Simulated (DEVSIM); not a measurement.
Structure: TaN/Ta2O5/p-Si capacitor, at 300 K.

```csv
layer (left to right),material,thickness (nm),Na (cm⁻³)
1,Ta2O5,8.40,-
2,Si,3300,3.1e16
```

Metal gate on the left, work function 4.4 eV. Fixed charge at the semiconductor interface 0 cm⁻² (in units of +e); no interface traps.

Constants are typed, rounded textbook-type inputs, not results; the design itself was drawn at random and stands for no fabricated device. Values at 300 K; Nc and Nv go as T^1.5, mobilities as T to minus their exponent, the gap by Varshni's rule with the affinity fixed.

```
parameter         Ta2O5        Si
----------------  -----  --------
gap (eV)            4.4     1.124
affinity (eV)       3.3      4.05
permittivity         24      11.7
Nc (cm⁻³)             -   2.86e19
Nv (cm⁻³)             -    3.1e19
Varshni α (eV/K)      -  0.000473
Varshni β (K)         -       636
```

Model (solved in DEVSIM): 1D Poisson equation in equilibrium, Boltzmann statistics, complete ionisation; no quantum confinement or tunnelling. Metal contacts follow the ideal Schottky-Mott rule: no Fermi-level pinning, no interface dipoles.

Base results: threshold voltage (band bending 2φF) (V) 0.21; minimum of the low-frequency capacitance (μF/cm²) 0.0630; flat-band voltage (V) -0.60; capacitance of the dielectric stack (μF/cm²) 2.53.

What follows from this one change: temperature 300 → 400 K?

threshold voltage (band bending 2φF) 0.21 → 0.13 V; minimum of the low-frequency capacitance 0.0630 → 0.0766 μF/cm²; flat-band voltage -0.60 → -0.49 V; capacitance of the dielectric stack little changed (2.53 μF/cm²).

What follows from this one change: Ta2O5 thickness 0.0084 → 0.0071 μm?

threshold voltage (band bending 2φF) little changed (0.20 V); minimum of the low-frequency capacitance little changed (0.0632 μF/cm²); flat-band voltage little changed (-0.60 V); capacitance of the dielectric stack 2.53 → 2.99 μF/cm².

What follows from this one change: interface trap density 0 → 1e+11 cm^-2 eV^-1?

threshold voltage (band bending 2φF) little changed (0.21 V); minimum of the low-frequency capacitance 0.0630 → 0.0781 μF/cm²; flat-band voltage little changed (-0.60 V); capacitance of the dielectric stack little changed (2.53 μF/cm²).

What follows from this one change: fixed charge 0 → 2.7e+12 cm^-2?

threshold voltage (band bending 2φF) 0.21 → 0.04 V; minimum of the low-frequency capacitance little changed (0.0637 μF/cm²); flat-band voltage -0.60 → -0.77 V; capacitance of the dielectric stack little changed (2.53 μF/cm²).
